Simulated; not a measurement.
Worked example: self-consistent single point of Si2N2O (Cmc2_1, 10 atoms in the cell) in the unnamed code.

Level of theory: PBEsol, default PAW files made with PBE (plane waves; the unnamed code).

```
Si2N2O
1.0
    4.43450    -2.74650     0.00000
    4.43450     2.74650     0.00000
    0.00000     0.00000     4.84900
Si O N
4 2 4
Cartesian
  1.60352   0.84043   1.30438
  7.26548  -0.84043   3.72888
  7.26548   0.84043   1.30438
  1.60352  -0.84043   3.72888
  4.43450  -1.57924   1.11527
  4.43450   1.57924   3.53977
  1.93078   0.69432   3.02578
  6.93822  -0.69432   0.60128
  6.93822   0.69432   3.02578
  1.93078  -0.69432   0.60128
```

Reference input (self-consistent single point, DFT, r2SCAN, plane waves, default PAW files made with PBE): basis.ecutwfc = 500 eV; kpoints.mp_grid.grid = 5 5 5; hamiltonian.xc = r2scan; hamiltonian.pseudopotentials = {kind: paw} (the program's default PAW files); scf.occupations.method = fermi_dirac; scf.occupations.width = 0.1 eV. This run's input differs from it in these lines:

Unnamed-code input:
```diff
@@ -17,7 +17,7 @@
 basis:
-  ecutwfc: 500.0 eV
+  ecutwfc: 420.0 eV
 kpoints:
-  mp_grid: { grid: [5, 5, 5] }
+  mp_grid: { grid: [4, 4, 4] }
 hamiltonian:
-  xc: r2scan
+  xc: pbesol
   pseudopotentials: { kind: paw }
```

Log, with long lists cut:

```
SCF iter   1: F=—  HF=-5133.484641 eV  |F-HF|=—  |Δ(HF+E_count)|=         —  Δρ=1.02e-2  dr2=1.08e-1  ethr=1.77e-3  ⟨swp⟩=7.0  Hψ=3965  notcnv=0  defer=1
all-band conjugate gradients solve this SCF's bands
preconditioner: auto → Resta (q_TF=auto, 2.348 Å⁻¹)
SCF iter   2: F=—  HF=-5133.454315 eV  |F-HF|=—  |Δ(HF+E_count)|=   3.03e-2  Δρ=1.75e-3  dr2=2.44e-3  ethr=2.25e-4  ⟨swp⟩=2.8  Hψ=1433  notcnv=0  defer=50
   [... lines left out ...]
SCF iter   4: F=—  HF=-5133.454378 eV  |F-HF|=—  |Δ(HF+E_count)|=   8.86e-5  Δρ=3.54e-4  dr2=1.36e-4  ethr=1.34e-6  ⟨swp⟩=2.9  Hψ=1220  notcnv=0  defer=50
SCF iter   5: F=—  HF=-5133.454373 eV  |F-HF|=—  |Δ(HF+E_count)|=   5.64e-6  Δρ=7.01e-5  dr2=6.77e-6  ethr=2.83e-7  ⟨swp⟩=2.0  Hψ=974  notcnv=0  defer=50
SCF iter   6: F=—  HF=-5133.454384 eV  |F-HF|=—  |Δ(HF+E_count)|=   1.11e-5  Δρ=1.57e-5  dr2=3.29e-7  ethr=1.41e-8  ⟨swp⟩=2.0  Hψ=1148  notcnv=0  defer=50
SCF iter   7: F=-5133.454384 eV  HF=-5133.454384 eV  |F-HF|=3.28e-8  |Δ(HF+E_count)|=   5.84e-7  Δρ=4.13e-6  dr2=2.23e-8  ethr=2.08e-10  ⟨swp⟩=11.0  Hψ=3695  notcnv=0
SCF 1 converged in 7 iterations: F = -5133.454384 eV  dr2 = 2.23e-8
Free energy (F): -5133.454384 eV
Internal energy: -5133.454384 eV  (E = F + TS)
E sigma→0 (E₀):  -5133.454384 eV
Fermi energy:    7.983055 eV
--- Forces (eV/Å), atoms counted from 1 ---
  atom   1  Si    -1.73178485    -0.74504592     1.24305137
  atom   2  Si     1.73178485     0.74504592     1.24305137
  atom   3  Si     1.73178485    -0.74504592     1.24305137
  atom   4  Si    -1.73178485     0.74504592     1.24305137
  atom   5  O      0.00000000    -0.11513760    -0.13177361
  atom   6  O      0.00000000     0.11513760    -0.13177361
  atom   7  N     -0.52683278    -0.73742542    -1.17716176
  atom   8  N      0.52683278     0.73742542    -1.17716176
  atom   9  N      0.52683278    -0.73742542    -1.17716176
  atom  10  N     -0.52683278     0.73742542    -1.17716176
--- Stress (GPa, compression-positive) ---
        0.217123       0.000000       0.000000
        0.000000       8.383915       0.000000
        0.000000       0.000000       1.009572
  P = ⅓ Tr σ = 3.2035 GPa (32.035 kbar)
  The stress holds the Pulay correction. Without it, at fixed plane waves, as pw.x and ABINIT print it: P = 2.6990 GPa
```

The run converged in 7 iterations. Against the reference run the pressure goes from 1.06 to 3.20 GPa, the largest force goes from 2.330 to 2.258 eV/Å and the gap on the mesh goes from 5.708 to 5.088 eV.

The starting cell comes from a database of published, mostly measured structures (it also holds non-ambient and calculated ones), without a prior relaxation at this level. Forces in this geometry exceed 1 eV/Å, so the pressure of about 3 GPa belongs to these unrelaxed atomic positions and doesn't by itself tell how far the cell is from its equilibrium volume at this level. The unnamed code's pressure includes its estimate of the finite-basis (Pulay) stress. Without the estimate this run gives 2.70 GPa.
